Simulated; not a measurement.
The reference is KNbO3 (space group P4mm, No. 99; a = 3.969 Å, c = 4.067 Å).

Level of theory: PBEsol/PAW, no spin-orbit coupling.

Before the change:

* **Band gap**: 1.57 eV
* **Smallest direct gap**: 2.43 eV

Modification: a hydrostatic pressure of 3 GPa.

Task: What does the calculation give for the band gap and smallest direct gap after the change?

Result: The band gap grows by 0.019 eV to 1.58 eV; the smallest direct gap stays 2.43 eV.

Load acts through the strain it causes; cell and atoms are relaxed under it. Whether these cells are dynamically stable was not tested. This is not the structure that KNbO3 has at room temperature and ambient pressure.
